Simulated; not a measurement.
We look at the surface energy of the Ga12 slab, the mean of its two faces. Reaction: 12 Ga (Cmce) → cell A.

Cell A: a slab of composition Ga12 built on Ga (Cmce) (001), 12 atoms, relaxed from the cut crystal with moves of up to 1.2 Å, largest in the outermost atoms, oblique cell of 4.50 × 7.74 Å (17.7 Å²), symmetry P-1 within 0.02 Å, 11.6 Å thick under 17 Å of vacuum, in-plane vectors held at the crystal's; planes from bottom to top: Ga2 | Ga × 8 | Ga2; spin state with PBE: run without spin, k-point mesh 21×12×1.
```xyz
12
Lattice="4.4982 0.0000 0.0000 -6.6612 3.9441 0.0000 0.0000 0.0000 28.9711" Properties=species:S:1:pos:R:3 pbc="T T T"
Ga    -2.0779     1.2245     9.0853
Ga    -4.2608     2.5172    10.2541
Ga    -1.1122     0.6528    11.7705
Ga    -6.4890     3.8364     8.6700
Ga    -2.2792     1.3467    14.1502
Ga    -4.3820     2.5974    14.8209
Ga    -0.9976     0.5953    16.4640
Ga    -5.6636     3.3488    12.5071
Ga    -2.4004     1.4270    18.7170
Ga    -4.5832     2.7196    19.8858
Ga    -0.1722     0.1077    20.3011
Ga    -5.5490     3.2913    17.2006
```

Reference: Ga (Cmce), 4 atoms in the cell, the relaxed perfect crystal repeated, atoms not moved again, k-point mesh 21×12×10 on the run's own vectors.

Plane-wave PAW calculations with the program, its PAW set soft_1, cutoff 420 eV, 500 eV for r2SCAN. The structures are at rest with PBE, within the held lattices; other levels are single points on them. Neutral cells; Fermi-Dirac smearing of at most 0.10 eV in the solids, energies taken to zero width. The lattices are those relaxed with PBE or held as stated, so at other levels the solids can be strained, which adds to the spread. A dispersion term (D3(BJ), or D4 for r2SCAN) was computed beside these levels and is taken off wherever the name lacks it. Space groups of crystals are read within 0.01 Å. No zero-point or thermal terms. Cells are local rest points, mostly with their start's symmetry. No correction for cell size.

Problem. Give the value at the level PBE.

Solution. 0.62 J/m², for 12 Ga (Cmce) → cell A.

Problem. List the value at the remaining levels and say how far they part.

Solution. 
| Functional | value (J/m²) | less PBE |
|---|---|---|
| r2SCAN | 0.91 | 0.29 |

The levels shown span 0.29 J/m², from PBE (0.62) to r2SCAN (0.91).
